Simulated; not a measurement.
AlP (F-43m): ε∞ = 8.332, static ε₀ = 10.49, effective LO energy 61.2 meV, hole mass 0.690 mₑ (band masses from the program with r2SCAN with spin-orbit coupling, rigid bands, cell and atoms relaxed with r2SCAN; dielectric constants and zone-centre modes from LDA on its own relaxed cell).

### Question
Work out the Fröhlich coupling α = (1/ε∞ − 1/ε₀) √(m Ry/ħω_LO) and what it means for transport at 300 K.

### Answer
1/ε∞ − 1/ε₀ = 0.0247 and √(m × 13.606 eV/ħω) = 12.4, so α = 0.306; in weak coupling the polaron mass is about m(1 + α/6). By the iterated Boltzmann equation for weak coupling, the polar-phonon-limited mobility is 420 cm²/(V·s) at 300 K (1660 at 200 K, 210 at 400 K).

Model: isotropic Fröhlich coupling of one parabolic band to one effective longitudinal optical (LO) phonon, from the dielectric constants and phonon modes at the zone centre, chosen so that α equals the sum over the polar modes. Acoustic, nonpolar, intervalley and impurity scattering are left out, and they lower the mobility further; with several valleys or bands the averaged mass is a rough stand-in. Semilocal functionals tend to overestimate ε∞, which makes α low and the mobility high.
